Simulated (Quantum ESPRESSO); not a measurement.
A self-consistent single point of a (001) slab of NaI (cut from a parent of space group no. 225; 8 atoms in the cell) with Quantum ESPRESSO.

Computed with rVV10, GBRV 1.5 ultrasoft (PBE) pseudopotentials (plane waves; Quantum ESPRESSO).

```
NaI
1.0
    4.59739     0.00000     0.00000
    0.00000     4.59739     0.00000
    0.00000     0.00000    21.65600
I Na
4 4
Direct
  0.50000   0.50000   0.42568
  0.00000   0.00000   0.27706
  0.50000   0.50000   0.72294
  0.00000   0.00000   0.57431
  0.00000   0.00000   0.42568
  0.50000   0.50000   0.27706
  0.00000   0.00000   0.72294
  0.50000   0.50000   0.57431
```

Reference input (self-consistent single point, DFT, revPBE, plane waves, GBRV 1.5 ultrasoft (PBE) pseudopotentials): ecutwfc = 40 Ry; ecutrho = 200 Ry; occupations = smearing; smearing = methfessel-paxton; degauss = 0.0073499 Ry; input_dft = revpbe; potentials = {I: i_pbe_v1.uspp.F.UPF, Na: na_pbe_v1.5.uspp.F.UPF}; K_POINTS = automatic 4 4 1 0 0 0; conv_thr = 1e-10 Ry; mixing_beta = 0.4. This run's input differs from it in these lines:

```diff
@@ -19,3 +19,3 @@
   degauss = 0.0073499
-  input_dft = 'revpbe'
+  input_dft = 'rvv10'
 /
```

Output, abridged:

```
     Self-consistent Calculation

     iteration #  1     ecut=    40.00 Ry     beta= 0.40

     Threshold (ethr) on eigenvalues was too large:
     Diagonalizing with lowered threshold

     negative rho (up, down):  1.965E-04 0.000E+00

     total energy              =    -646.03638785 Ry
     estimated scf accuracy    <       0.09472544 Ry

     iteration #  2     ecut=    40.00 Ry     beta= 0.40

     negative rho (up, down):  1.081E-04 0.000E+00

     total energy              =    -646.04686705 Ry
     estimated scf accuracy    <       0.01160077 Ry

     iteration #  3     ecut=    40.00 Ry     beta= 0.40

     negative rho (up, down):  6.261E-05 0.000E+00

     total energy              =    -646.04792938 Ry
     estimated scf accuracy    <       0.00232450 Ry

   [... 6 blocks of this kind left out ...]

     iteration # 10     ecut=    40.00 Ry     beta= 0.40

     negative rho (up, down):  2.149E-05 0.000E+00

     total energy              =    -646.04815879 Ry
     estimated scf accuracy    <          2.0E-10 Ry

     iteration # 11     ecut=    40.00 Ry     beta= 0.40

     negative rho (up, down):  2.138E-05 0.000E+00
     End of self-consistent calculation

     the Fermi energy is     0.5060 ev

!    total energy              =    -646.04815891 Ry
     estimated scf accuracy    <          1.3E-11 Ry
     smearing contrib. (-TS)   =       0.00000000 Ry
     internal energy E=F+TS    =    -646.04815891 Ry

     convergence has been achieved in  11 iterations

     negative rho (up, down):  2.138E-05 0.000E+00

     Forces acting on atoms (cartesian axes, Ry/au):

     atom    1 type  1   force =     0.00000000    0.00000000    0.00020543
     atom    2 type  1   force =     0.00000000    0.00000000   -0.00371375
     atom    3 type  1   force =     0.00000000    0.00000000    0.00371375
     atom    4 type  1   force =     0.00000000    0.00000000   -0.00020543
     atom    5 type  2   force =     0.00000000    0.00000000   -0.00041379
   [... lines left out ...]
     Total force =     0.008687     Total SCF correction =     0.000012
   [... lines left out ...]

     negative rho (up, down):  2.138E-05 0.000E+00
          total   stress  (Ry/bohr**3)                   (kbar)     P=       -3.54
  -0.00003394   0.00000000   0.00000000           -4.99        0.00        0.00
   0.00000000  -0.00003394   0.00000000            0.00       -4.99        0.00
   0.00000000   0.00000000  -0.00000431            0.00        0.00       -0.63

   JOB DONE.
```

The run converged in 11 iterations. Against the reference run the largest force goes from 0.279 to 0.125 eV/Å and the gap on the mesh goes from 3.760 to 3.355 eV.

The starting cell comes from a database of computed structures (which also holds hypothetical and non-ambient phases and stackings), without a prior relaxation at this level. The slab is cut from that crystal, and its faces are unrelaxed. Its lattice was rescaled in the plane by a random factor within 2.5 % of one. Spin-orbit coupling is off. Spin polarisation is off, though cut faces can carry moments; a gap of a slab can lie between surface states.

Cost on one core of a shared machine: roughly 80 s.
